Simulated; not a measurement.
# CsCl: 2 layers

Consider CsCl in the CsCl type structure (space group Pm-3m, No. 221; a = 4.205 Å). Axes: x, y, z lie along the cube axes.

Perturbation: a free-standing slab of 2 layers (4 atoms, 2 a layer) is cut normal to [110], with 15 Å of vacuum and the in-plane cell held at bulk.

Level of theory: PBE, no spin-orbit coupling. k-mesh 8×6×1 (Γ-centred); smearing 0.05 eV (Fermi–Dirac), for the changed cell.

| quantity | base | changed | shift |
|---|---|---|---|
| layer's space group (with vacuum) | – | Pmma (No. 51) | – |
| band gap | 5.01 eV | 4.29 eV | -0.72 eV |
| gap character | – | direct at Γ | – |
| valence-band top at Γ (three highest levels, from the VBM) | 0.00, 0.00, 0.00 eV | 0.00, -0.01, -0.14 eV | – |
| excess energy per area of both faces (slab less bulk energy over the cell's area: twice a surface energy) | – | 0.27 J/m² | – |
| thickness between the outermost nuclei | – | 2.86 Å | – |

The excess energy carries the mismatch between the slab's and the bulk's meshes. Stability against distortions was not tested. k-point labels follow each cell's own Brillouin zone.
